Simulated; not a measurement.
```xyz
28
Lattice="4.2148 0.0000 0.0000 0.0000 5.9557 0.0000 0.0000 0.0000 28.0651" Properties=species:S:1:pos:R:3 pbc="T T T"
Ge     0.0000     0.0036     0.0845
Ge     2.1074     1.4420    -0.0788
Ge     2.1074     2.8397     2.0021
Ge     0.0000     4.3028     1.9976
Ge     0.0000    -0.1094     4.0078
Ge     2.1074     1.3581     4.0235
Ge     2.1074     2.8648     6.0322
Ge     0.0000     4.3312     6.0322
Ge     0.0000    -0.1094     8.0566
Ge     2.1074     1.3581     8.0409
Ge     2.1074     2.8397    10.0623
Ge     0.0000     4.3028    10.0668
Ge     0.0000     0.0036    11.9800
Ge     2.1074     1.4420    12.1432
Zn     2.1074     3.0116    14.0401
Se     0.0000     4.5480    14.0993
Zn     0.0000     0.1606    16.1038
Se     2.1074     1.5868    16.1199
Zn     2.1074     3.1148    18.0931
Se     0.0000     4.5567    18.0712
Zn     0.0000     0.1333    20.0648
Se     2.1074     1.5755    20.0648
Zn     2.1074     3.1148    22.0365
Se     0.0000     4.5567    22.0583
Zn     0.0000     0.1606    24.0258
Se     2.1074     1.5868    24.0096
Zn     2.1074     3.0116    26.0894
Se     0.0000     4.5480    26.0302
```

Calculation: PBE (plane waves to 420 eV, PAW). No spin–orbit coupling; PBE gaps are too small against experiment. Its k-point mesh 7×5×1, Fermi–Dirac width 0.01 eV.

### Question
This cell holds two materials in layers. Name them, and give its gap.

### Answer
A (110) superlattice of 7 layers of Ge and 7 of ZnSe (Ge in the diamond type, ZnSe in the zinc blende type), in-plane lattice that of InP; the cell holds Ge14Zn7Se7.
| Quantity | Value |
|---|---|
| strain of bulk Ge held on this lattice, in plane and along the normal | +3.46 and +3.37 %, then -1.22 % |
| strain of bulk ZnSe held on this lattice, in plane and along the normal | +3.97 and +3.89 %, then -2.37 % |
| PBE gap of the superlattice over the mesh and listed points off it | under 0.05 eV |
